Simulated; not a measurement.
## Effect of Si → P on WSi2

Take WSi2 (space group I4/mmm, No. 139; a = 3.2123 Å, c = 7.8058 Å) as the base.

One thing is altered: P takes the place of Si on all its sites, then cell and atoms are relaxed.

The values are results of plane-wave PAW DFT at the r2SCAN level (unnamed code 500 eV), scalar-relativistic without spin-orbit coupling, earlier PAW set, not measurements. Settings: 20×20×20 k-points, 0.05 eV Fermi–Dirac smearing.

```tsv
quantity	base	changed	shift
volume per atom	13.42 Å³	13.65 Å³	+0.225 Å³
density	9.90 g/cm³	9.97 g/cm³	+0.07 g/cm³
lattice parameter a	3.212 Å	3.235 Å	+0.023 Å
c/a ratio	2.430	2.419	-0.011
shortest interatomic distance (Si–Si in the base, W–P in the changed cell)	2.578 Å	2.601 Å	+0.023 Å
band gap	zero	zero	–
```

Final structure:

```yaml
crystal:
  lattice:
    - [-1.61742, 1.61742, 3.91318]
    - [1.61742, -1.61742, 3.91318]
    - [1.61742, 1.61742, -3.91318]
  atoms:
    - { symbol: W, position: [0.00000, 0.00000, 0.00000] }
    - { symbol: P, position: [0.33231, 0.33231, 0.00000] }
    - { symbol: P, position: [0.66769, 0.66769, 0.00000] }
```

Stability against distortions was not tested. This I4/mmm form of WP2 is hypothetical; the known WP2 compounds have other structures. The final runs are not spin-polarised.
